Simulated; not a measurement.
3 layers of MoS2, started at antiparallel, no shift (MoS2 trigonal-prismatic (1H); facing atoms over hollows or bridges)

Levels used, each named beside its values: PBE+D3(BJ) (plane waves to 420 eV, PAW); PBE+D3(BJ) with spin-orbit coupling (plane waves to 420 eV, PAW). Geometries and values that name no level are of the first. Values not marked SOC have no spin–orbit coupling; the runs are not spin-polarised; PBE gaps are too small against experiment. Its k-point mesh 12×12×1, Fermi–Dirac width 0.01 eV. A dipole correction is on.

gap between facing atomic planes: 2.93, 2.93 Å
step of the vacuum level across the stack (top less bottom): 0.00 eV
PBE gap over the mesh and listed points off it: 1.01 eV, indirect (lowest direct gap 1.71 eV)
valence and conduction edges under the vacuum level of the lower face: 5.31 and 4.29 eV
PBE+SOC gap at the same geometry: 1.00 eV

```xyz
9
Lattice="3.1540 0.0000 0.0000 -1.5770 2.7314 0.0000 0.0000 0.0000 33.5600" Properties=species:S:1:pos:R:3 pbc="T T T"
S      1.5770     0.9105     9.1510
Mo     0.0000     1.8210    10.7177
S      1.5770     0.9105    12.2832
S      0.0000     1.8210    15.2151
Mo     1.5770     0.9105    16.7800
S      0.0000     1.8210    18.3449
S      1.5770     0.9105    21.2768
Mo     0.0000     1.8210    22.8423
S      1.5770     0.9105    24.4090
```
